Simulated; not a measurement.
Reference: monolayer PtSe2, PBE, rigid bands (plane waves, PAW, scalar-relativistic); axes and stresses refer to this cell.

```
CELL_PARAMETERS angstrom
      3.74798     0.00000     0.00000
     -1.87399     3.24585     0.00000
      0.00000     0.00000    18.98202
ATOMIC_POSITIONS crystal
  Pt 0.00000 0.00000 0.50000
  Se 0.33333 0.66667 0.56891
  Se 0.66667 0.33333 0.43109
```

* **hole conductivity mass**: 1.69 mₑ
* **band gap**: 1.38 eV
* **electron conductivity mass**: 0.33 mₑ

Problem. Change: biaxial strain +3 % with spin-orbit coupling. What happens to hole conductivity mass, band gap, electron conductivity mass?

Solution. hole conductivity mass falls to 0.87 mₑ; band gap drops to 1.13 eV; electron conductivity mass rises to 0.35 mₑ.

Problem. Change: biaxial strain +5 % with spin-orbit coupling. What happens to hole conductivity mass, band gap, electron conductivity mass?

Solution. hole conductivity mass decreases to 0.73 mₑ; band gap decreases to 0.98 eV; electron conductivity mass rises to 0.35 mₑ.

Problem. Change: biaxial strain -1 % with spin-orbit coupling. What happens to hole conductivity mass, band gap, electron conductivity mass?

Solution. hole conductivity mass rises to 2.9 mₑ; band gap shrinks to 1.17 eV; electron conductivity mass moves little, to 0.33 mₑ.

Problem. Change: biaxial strain -2 % with spin-orbit coupling. What happens to hole conductivity mass, band gap, electron conductivity mass?

Solution. hole conductivity mass goes up to 2.4 mₑ; band gap shrinks to 1.12 eV; electron conductivity mass increases to 0.34 mₑ.

Masses are for dilute carriers at 300 K, harmonic means over directions unless an axis is named. Spin-orbit coupling is left out unless a row names it; without it hole values are far off for these elements. The structure type is held under load, also where the real crystal would transform.

Model free-standing layer, not matched to a measured one here: monolayer PtSe2.
